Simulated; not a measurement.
The parent structure is NaCl in the rock salt structure (space group Fm-3m, No. 225; a = 5.6958 Å).

(Cell as relaxed with PBE.)

Levels (PAW): PBE (420 eV, scalar-relativistic without spin-orbit coupling); PBEsol (420 eV, no SOC).

Each level relaxes its own structure.

```tsv
base	PBE	PBEsol
volume per atom	23.10 Å³	21.98 Å³
lattice parameter a	5.696 Å	5.602 Å
band gap	5.00 eV	5.01 eV
```

Perturbation: holes 1.0×10^21 cm⁻³, on a uniform background at fixed cell.

```json
[
 {"quantity": "shift of the gap caused by the change", "PBE": "+0.08 eV", "PBEsol": "[?]"},
 {"quantity": "gap between the host's bands", "PBE": "5.07 eV", "PBEsol": "[?]"},
 {"quantity": "Fermi level relative to the doped band's edge (positive inside the band; to 0.05 eV)", "PBE": "+0.05 eV", "PBEsol": "[?]"},
 {"quantity": "gap character", "PBE": "direct at Γ", "PBEsol": "[?]"}
]
```

Q: Given the PBE results, estimate those of PBEsol.

A: 
- shift of the gap caused by the change, PBEsol: +0.07 eV
- gap between the host's bands, PBEsol: 5.08 eV
- Fermi level relative to the doped band's edge (positive inside the band; to 0.05 eV), PBEsol: +0.05 eV
- gap character, PBEsol: direct at Γ

PBE's gap between the host's bands lies 0.01 eV below PBEsol's; the two agree on the Fermi level from band edge and gap character. Neither level is exact; PBEsol is the comparison here, not a measurement.

Carriers are added with a uniform compensating background; total energy and stress of such cells depend on the potential's zero and are not compared; many-body gap narrowing is missing at this level. Semilocal Kohn–Sham gaps tend to fall short of experiment. No phonon test of stability was made.
